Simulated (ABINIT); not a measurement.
## Worked example: self-consistent single point of ZrSe (P-6m2, 2 atoms in the cell) in ABINIT

Method of the run: PBEsol, norm-conserving pseudopotentials (PseudoDojo nc-sr-04 PBEsol standard) (plane waves; ABINIT).

The input file:

```
# ZrSe, PseudoDojo nc-sr-04 PBEsol standard
pp_dirpath "./"
pseudos "Zr.upf, Se.upf"
acell 3*1.0
rprim
         6.8208361221   -0.0000004878    0.0000000000
        -3.4104176386    5.9070176007    0.0000000000
         0.0000000000    0.0000000000    6.9184120642
natom 2
ntypat 2
znucl 40 34
typat 1 2
xcart
         0.0000000000    0.0000000000    0.0000000000
         0.0000002816    3.9380115712    3.4592060321
ecut 43
occopt 3
tsmear 0.136 eV
nband 19
kptopt 1
ngkpt 7 7 6
nshiftk 1
shiftk 0 0 0
nstep 100
tolvrs 1.0e-11
prtwf 0
prtden 0
enunit 2
```

Output (repeated stretches shortened):

```
 Symmetries : space group P-6 m 2 (#187); Bravais hP (primitive hexag.)

 -outvars: echo values of preprocessed input variables --------
            acell      1.0000000000E+00  1.0000000000E+00  1.0000000000E+00 Bohr
             ecut      4.30000000E+01 Hartree
           enunit           2
              ixc     -116133
         kptrlatt        7    0    0      0    7    0      0    0    6
          kptrlen      4.15104724E+01
            natom           2
            nband          19
            ngfft          45      45      45
             nkpt          32
            nstep         100
             nsym          12
           ntypat           2
           occopt           3
            rprim      6.8208361221E+00 -4.8780000000E-07  0.0000000000E+00
                      -3.4104176386E+00  5.9070176007E+00  0.0000000000E+00
                       0.0000000000E+00  0.0000000000E+00  6.9184120642E+00
          spgroup         187
           tolvrs      1.00000000E-11
           tsmear      4.99790825E-03 Hartree
            typat      1  2
             xred      0.0000000000E+00  0.0000000000E+00  0.0000000000E+00
                       3.3333333333E-01  6.6666666667E-01  5.0000000000E-01
            znucl       40.00000   34.00000

== DATASET  1 ==================================================================

 Real(R)+Recip(G) space primitive vectors, cartesian coordinates (Bohr,Bohr^-1):
 R(1)=  6.8208361 -0.0000005  0.0000000  G(1)=  0.1466096  0.0846451  0.0000000
 R(2)= -3.4104176  5.9070176  0.0000000  G(2)=  0.0000000  0.1692902  0.0000000
 R(3)=  0.0000000  0.0000000  6.9184121  G(3)=  0.0000000  0.0000000  0.1445418
 Unit cell volume ucvol=  2.7874834E+02 bohr^3
 Angles (23,13,12)=  9.00000000E+01  9.00000000E+01  1.20000000E+02 degrees

 getcut: wavevector=  0.0000  0.0000  0.0000  ngfft=  45  45  45
         ecut(hartree)=     43.000   => boxcut(ratio)=   2.15450

12 -116133 2 -1 1604                          pspcod,pspxc,lmax,lloc,mmax
     nproj     2     2     2

12 -116133 2 -1 1198                          pspcod,pspxc,lmax,lloc,mmax
     nproj     2     2     2

   1.34585145E+03                                ecore*ucvol(ha*bohr**3)

_setup2: Arith. and geom. avg. npw (full set) are    3754.255    3754.239

--- !BeginCycle
solver: {iscf: 7, nstep: 100, nline: 4, wfoptalg: 0, }
tolerances: {tolvrs: 1.00E-11, }
...

     iter   Etot(hartree)      deltaE(h)  residm     vres2
 ETOT  1  -171.47565842502    -1.715E+02 1.409E+00 1.568E+01
 ETOT  2  -171.81115904850    -3.355E-01 8.206E-02 7.861E-01
 ETOT  3  -171.81303572317    -1.877E-03 3.231E-02 9.803E-02
 ETOT  4  -171.81306770082    -3.198E-05 4.945E-03 8.667E-03
 ETOT  5  -171.81306862483    -9.240E-07 1.978E-03 4.754E-04
 ETOT  6  -171.81306866462    -3.978E-08 1.020E-03 7.732E-06
 ETOT  7  -171.81306866529    -6.781E-10 7.726E-04 2.071E-07
 ETOT  8  -171.81306866531    -2.120E-11 5.777E-04 3.949E-09
 ETOT  9  -171.81306866531    -3.411E-13 7.028E-04 3.663E-11
 ETOT 10  -171.81306866532    -1.279E-12 4.489E-04 8.615E-13

 At SCF step   10       vres2   =  8.61E-13 < tolvrs=  1.00E-11 =>converged.

 Cartesian components of stress tensor (hartree/bohr^3)
  sigma(1 1)=  2.26521235E-04  sigma(3 2)=  0.00000000E+00
  sigma(2 2)=  2.26521235E-04  sigma(3 1)=  0.00000000E+00
  sigma(3 3)=  2.59613175E-04  sigma(2 1)= -8.34122302E-15

 ----iterations are completed or convergence reached----

 reduced coordinates (array xred) for    2 atoms
       0.000000000000      0.000000000000      0.000000000000
       0.333333333333      0.666666666667      0.500000000000
 cartesian forces (eV/Angstrom) at end:
    1     -0.00000000000000    -0.00000000000000    -0.00000000000000
    2     -0.00000000000000    -0.00000000000000    -0.00000000000000
 frms,max,avg= 0.0000000E+00 0.0000000E+00   0.000E+00  0.000E+00  0.000E+00 e/A
 length scales=  1.000000000000  1.000000000000  1.000000000000 bohr
              =  0.529177208590  0.529177208590  0.529177208590 angstroms
 Fermi (or HOMO) energy (hartree) =   0.36361   Average Vxc (hartree)=  -0.43057
 Eigenvalues (hartree) for nkpt=  32  k points:
 kpt#   1, nband= 19, wtk=  0.00340, kpt=  0.0000  0.0000  0.0000 (reduced coord)
  -1.45733   -1.43544   -1.43544   -1.43541   -1.43454   -1.43454   -0.65335   -0.64520
  -0.64520   -0.20080    0.24441    0.24441    0.25109    0.27283    0.42201    0.42374
   0.42374    0.45685    0.45685
      occupation numbers for kpt#   1
   2.00000    2.00000    2.00000    2.00000    2.00000    2.00000    2.00000    2.00000
   2.00000    2.00000    2.00000    2.00000    2.00000    2.00000    0.00002    0.00001
   0.00001    0.00000    0.00000
 prteigrs : prtvol=0 or 1, do not print more k-points.

 Fermi (or HOMO) energy (eV) =   9.89443   Average Vxc (eV)= -11.71646
 Eigenvalues (   eV  ) for nkpt=  32  k points:
 kpt#   1, nband= 19, wtk=  0.00340, kpt=  0.0000  0.0000  0.0000 (reduced coord)
 -39.65600  -39.06043  -39.06043  -39.05959  -39.03574  -39.03574  -17.77849  -17.55675
 -17.55675   -5.46403    6.65074    6.65074    6.83258    7.42401   11.48360   11.53067
  11.53067   12.43164   12.43164
 prteigrs : prtvol=0 or 1, do not print more k-points.

--- !EnergyTerms
comment             : Components of total free energy in Hartree
kinetic             :  9.28441684079008E+01
hartree             :  3.96117904499226E+01
xc                  : -3.39810862624099E+01
Ewald energy        : -1.08611270007984E+02
psp_core            :  4.82819541938281E+00
local_psp           : -1.19166912537381E+02
non_local_psp       : -4.73368739207995E+01
internal            : -1.71811988451369E+02
'-kT*entropy'       : -1.08021394754828E-03
total_energy        : -1.71813068665316E+02
total_energy_eV     : -4.67527136361646E+03
band_energy         : -1.97229561672508E+01
...

-Cartesian components of stress tensor (GPa)         [Pressure= -6.9890E+00 GPa]
- sigma(1 1)=  6.66448372E+00  sigma(3 2)=  0.00000000E+00
- sigma(2 2)=  6.66448371E+00  sigma(3 1)=  0.00000000E+00
- sigma(3 3)=  7.63808203E+00  sigma(2 1)= -2.45407213E-10

 Calculation completed.
```

The run converged in 10 iterations.

The starting cell comes from a database of computed structures (which also holds hypothetical and non-ambient phases and stackings), without a prior relaxation at this level. Its lattice was rescaled by a random factor within 2.5 % of one. With a pressure of about -7 GPa the cell is away from its equilibrium volume at this level.

Cost on one core of a shared machine: roughly 50 s.
